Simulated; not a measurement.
**(GaP)6/(AlAs)2 wurtzite (11-20) superlattice on GaP (GaP and AlAs held in this type, which need not be the stable form)**

A (11-20) superlattice of 6 layers of GaP and 2 of AlAs (both in the wurtzite type), in-plane lattice that of GaP; the cell holds Ga12P12Al4As4 (GaP and AlAs held in this type, which need not be the stable form).

The numbers are results of PBE (plane waves to 420 eV, PAW), not measurements. Scalar-relativistic, without spin–orbit coupling; PBE gaps are too small against experiment. Its k-point mesh 4×4×2, Fermi–Dirac width 0.01 eV.

| Property | Value |
|---|---|
| period | 15.79 Å |
| in-plane lattice vector | 6.722 Å |
| strain of bulk AlAs held on this lattice, in plane and along the normal | -3.96 and -3.72 %, then +2.99 % |
| PBE gap of the superlattice over the mesh and listed points off it | 1.29 eV |

```xyz
32
Lattice="6.7224 0.0000 0.0000 0.0000 6.3958 0.0000 0.0000 0.0000 15.7895" Properties=species:S:1:pos:R:3 pbc="T T T"
Ga    -0.0314     0.0270     0.0259
P      0.0104     2.4043     0.0034
Ga     4.5130     3.2249     0.0259
P      4.4712     5.6022     0.0034
Ga     3.3514     0.0204     1.9372
P      3.3674     2.4111     1.9430
Ga     1.1303     3.2182     1.9372
P      1.1142     5.6090     1.9430
Ga    -0.0047     0.0194     3.8827
P      0.0047     2.4123     3.8756
Ga     4.4863     3.2173     3.8827
P      4.4769     5.6102     3.8756
Ga     3.3565     0.0194     5.8174
P      3.3659     2.4123     5.8246
Ga     1.1251     3.2173     5.8174
P      1.1157     5.6102     5.8246
Ga    -0.0098     0.0204     7.7629
P      0.0062     2.4111     7.7572
Ga     4.4915     3.2182     7.7629
P      4.4754     5.6090     7.7572
Ga     3.3298     0.0270     9.6743
P      3.3716     2.4043     9.6968
Ga     1.1518     3.2249     9.6743
P      1.1100     5.6022     9.6968
Al     0.0353    -0.0587    11.6789
As     0.0419     2.3835    11.7115
Al     4.4463     3.1392    11.6789
As     4.4397     5.5814    11.7115
Al     3.3965    -0.0587    13.8109
As     3.4032     2.3835    13.7782
Al     1.0851     3.1392    13.8109
As     1.0785     5.5814    13.7782
```
